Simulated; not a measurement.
**Response to strain in AlSb**

Base system: AlSb in the zinc blende structure (space group F-43m, No. 216).

```xyz
2
Lattice="0.0000 3.1128 3.1128 3.1128 0.0000 3.1128 3.1128 3.1128 0.0000" Properties=species:S:1:pos:R:3 pbc="T T T"
Sb     4.6691     4.6691     4.6691
Al     0.0000     0.0000     0.0000
```

Cartesian axes are those of the cell as printed.

Strains are applied to the cell and any free atomic positions relax; under biaxial strain the out-of-plane vector relaxes too.

Levels (PAW): PBE (420 eV, scalar-relativistic without spin-orbit coupling); r2SCAN (500 eV, no SOC); HSE06 (420 eV, no spin-orbit coupling); PBE+SOC (420 eV, noncollinear with spin-orbit coupling).

Band gaps by level, all at the geometries relaxed with PBE:

```tsv
case	PBE	r2SCAN	HSE06	PBE+SOC
base	1.24 eV	1.53 eV	1.84 eV	1.03 eV
biaxial strain +4.28 %, plane normal [001], relaxed out of plane	0.68 eV	0.94 eV	[?]	0.56 eV
isotropic strain −2.07 %	1.18 eV	[?]	1.72 eV	0.97 eV
uniaxial strain ε_yy = −1.06 %	1.18 eV	1.44 eV	1.71 eV	0.99 eV
tensor shear ε_yz = +1.20 %	1.05 eV	1.37 eV	[?]	0.88 eV
```

Q: Complete the table.

A: 
- biaxial strain +4.28 %, plane normal [001], relaxed out of plane, HSE06: 1.23 eV
- isotropic strain −2.07 %, r2SCAN: 1.45 eV
- tensor shear ε_yz = +1.20 %, HSE06: 1.65 eV

Single points use the geometry relaxed with PBE. HSE06 was sampled on its mesh, a few special points and the semilocal edge points, so its gap is an upper bound. Differences between runs with and without spin-orbit coupling are approximate. With Sb present, leaving out spin-orbit coupling can change the band edges. No phonon test of stability was made.
